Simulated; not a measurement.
## CaF2, thickness series

Take CaF2 in the fluorite structure (space group Fm-3m, No. 225; a = 5.511 Å) as the base. Axes: x, y, z lie along the cube axes.

Free-standing slabs (3 atom(s) a layer) normal to [111] with 15 Å of vacuum; in-plane cell held at bulk.

All numbers come from PBE, no SOC.

```csv
variant,band gap,shortest interatomic distance,change of the spacing d12 from its bulk value of 0.795 Å,thickness between the outermost nuclei
base,7.14 eV,2.386 Å,–,–
1 layer,6.18 eV,2.395 Å,[?],1.64 Å
2 layers,[?],[?],+2.2 %,4.78 Å
3 layers,6.61 eV,2.371 Å,+2.2 %,7.97 Å
4 layers,6.66 eV,2.366 Å,+2.0 %,11.14 Å
5 layers,6.68 eV,2.370 Å,+2.2 %,14.33 Å
6 layers,6.69 eV,2.370 Å,+2.2 %,17.52 Å
```

### Question
Fill in the withheld entries from the trend.

### Answer

- 1 layer, change of the spacing d12 from its bulk value of 0.795 Å: +3.4 %
- 2 layers, band gap: 6.53 eV
- 2 layers, shortest interatomic distance: 2.353 Å

Whether these cells are dynamically stable was not tested.
